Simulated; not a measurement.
We consider Nb2O5 (C2/m, No. 12, 7 atoms in the cell; start mp-1595), described by PBEsol+SOC (plane waves, PAW).

Numerical settings: plane-wave cutoff 520 eV, 10×10×8 k mesh (along the axes of the cell as run), Fermi–Dirac smearing 0.01 eV, PAW data made under PBE.

Cell (relaxed with PBEsol):

```cif
data_Nb4O10
_chemical_formula_sum 'Nb4 O10'
_space_group_name_H-M_alt 'C2/m'
_space_group_IT_number 12
_space_group_name_Hall '-C 2y'
_cell_length_a 12.86851
_cell_length_b 3.82035
_cell_length_c 3.95794
_cell_angle_alpha 90.000
_cell_angle_beta 90.659
_cell_angle_gamma 90.000
loop_
_space_group_symop_operation_xyz
  'x, y, z'
  '-x, -y, -z'
  '-x, y, -z'
  'x, -y, z'
  'x+1/2, y+1/2, z'
  '-x+1/2, -y+1/2, -z'
  '-x+1/2, y+1/2, -z'
  'x+1/2, -y+1/2, z'
loop_
_atom_site_label
_atom_site_type_symbol
_atom_site_symmetry_multiplicity
_atom_site_Wyckoff_symbol
_atom_site_fract_x
_atom_site_fract_y
_atom_site_fract_z
_atom_site_occupancy
Nb1 Nb 4 i 0.14662 0.00000 0.06236 1
O1 O 4 i 0.14886 0.00000 0.51328 1
O2 O 2 a 0.00000 0.00000 0.00000 1
O3 O 4 i 0.18484 0.50000 0.00374 1
```
(The calculation used a cell of 7 atoms; values per cell refer to that cell.)

Task: Predict the band gap, smallest direct gap on the k points sampled and direct gap at Γ.

Result: 
* **band gap**: 2.17 eV (indirect)
* **smallest direct gap on the k points sampled**: 2.90 eV
* **direct gap at Γ**: 3.12 eV

Static lattice: no zero-point or thermal effects.

Computing time: about 9 core-minutes (a rough figure).

A start named mp-… is a Materials Project structure, which need not be a measured phase.
